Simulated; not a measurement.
## OH on the 1x1 (100) surface of beta Ga2O3 (cut with top plane Ga + 2 O), one in a 1x1 cell, started at the site 'top O'

Host crystal: beta Ga2O3, with a band gap (PBE, scalar-relativistic without spin-orbit coupling).

The numbers are results of PBE (plane waves to 420 eV, PAW), not measurements.

Set-up: 22 atoms, 10.2 Å thick at the start under the adsorbate (thin: gaps and levels are the slab's own); mesh 6x4x1; 0.01 eV smearing; dipole correction on; 10 atoms held, the rest relaxed; no symmetry held; spin-polarised, ending with about 1.0 μB a cell; orders that need a larger cell were not tried, no spin-orbit, no U, no dispersion correction. At the end it is bonded to Ga. In PBE it is, or lies within 0.03 eV of, the lowest of the starts that converged.

| Quantity | Value |
|---|---|
| adsorption energy against H2O(g) − ½ H2(g) | 49.9 kcal/mol |
| gap of the slab on its k-mesh | 0.51 eV |
| highest filled level below the top vacuum level | 7.02 eV |
| change of the step from the bottom to the top vacuum level, against the clean slab | 0.044 eV |
| height of the binding atom over the mean of the host atoms within 0.3 Å of the top one | 1.812 Å |
| magnetic moment of the cell | 1.00 μB |
| nearest host atoms of the binding atom | Ga at 1.99 Å, O at 2.34 Å, O at 2.86 Å |
| largest move of a host atom | 0.16 Å |
| caution | the clean host was not checked against rearrangement in a larger or rattled cell |
| note | in the relaxation the adsorbate left its starting site by 1.4 Å |

A negative adsorption energy means that the adsorbate is more stable on the surface than in its reference.
